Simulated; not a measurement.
Start from ZrO2 (space group P4_2/nmc, No. 137; a = 3.584 Å, c = 5.179 Å). Axes: x, y, z lie along a, b, c of the conventional cell.

Levels (PAW, earlier PAW set): PBEsol (420 eV, no spin-orbit coupling); HSE06 (420 eV, scalar-relativistic without spin-orbit coupling).

Its gap is 4.00 eV with PBEsol and 5.73 eV with HSE06.

Now apply this change: biaxial strain −2.33 %, plane normal [001], relaxed out of plane (Cartesian); in-plane vectors clamped, the third vector and the atoms free.

With PBEsol the gap becomes 4.15 eV.

Question: If the HSE06 correction stayed the same, what would the HSE06 gap be, and what does the HSE06 run give?

Answer: A rigid correction of +1.73 eV gives 5.88 eV. The HSE06 run gives 5.88 eV, so the two effects roughly add.

Single points use the geometry relaxed with PBEsol. HSE06 was sampled on its mesh, a few special points and the semilocal edge points, so its gap is an upper bound. No phonon test of stability was made. This is not the structure that ZrO2 has at room temperature and ambient pressure.
